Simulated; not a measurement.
Base system: ZrSiO₄ (space group I4_1/amd, No. 141; a = 6.623 Å, c = 5.989 Å).

Level of theory: r2SCAN (PAW, no spin-orbit coupling), earlier PAW set.

Before the change:

| Item | Result |
|---|---|
| Density | 4.63 g/cm³ |
| Band gap | 5.25 eV |

The change: a hydrostatic pressure of 50 GPa.

Problem. What does the calculation give for the density after the change?

Solution. The density rises by 0.782 g/cm³, from 4.63 g/cm³ to 5.42 g/cm³.

Problem. What happens to the band gap?

Solution. The band gap grows by 0.94 eV, from 5.25 eV to 6.19 eV.

Load acts through the strain it causes; cell and atoms are relaxed under it. Stability against distortions was not tested. Competing high-pressure phases were not computed.
